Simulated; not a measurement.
Consider LaNiO₃ in the cubic perovskite structure (space group Pm-3m, No. 221; a = 3.781 Å; non-magnetic; a cell from a computed database, its experimental status unchecked). Axes: x, y, z lie along the cube axes.

All numbers come from PBEsol, no SOC.

One thing is altered: an isotropic linear strain of +2.64 %, atoms relaxed at fixed cell.

Stress of the strained cell less that of the base (GPa, compression positive):
```
  -13.6     0.0     0.0
    0.0   -13.6     0.0
    0.0     0.0   -13.6
```

Which secant stiffness values (nonlinear terms included at this strain) does this give?

B = −ΔP/(ΔV/V₀) with ΔV/V₀ = 0.0813: B ≈ 167 GPa.

As a check, the harmonic strain energy −½ V₀ Δσ:ε is 36 meV/atom; the computed energy rise is 40 meV/atom.

Whether these cells are dynamically stable was not tested. Seeded moments were not kept for the base. No Hubbard U is applied and the magnetic state is the run's own (LaNiO3 not spin-polarised; LaNiO3 non-magnetic); other magnetic orders, which need larger cells, were not tried and can change the gap. All final runs are without spin polarisation. An odd electron count without spin: LaNiO3. Many cubic perovskites are stable only at high temperature; tilts and polar distortions were not tested.
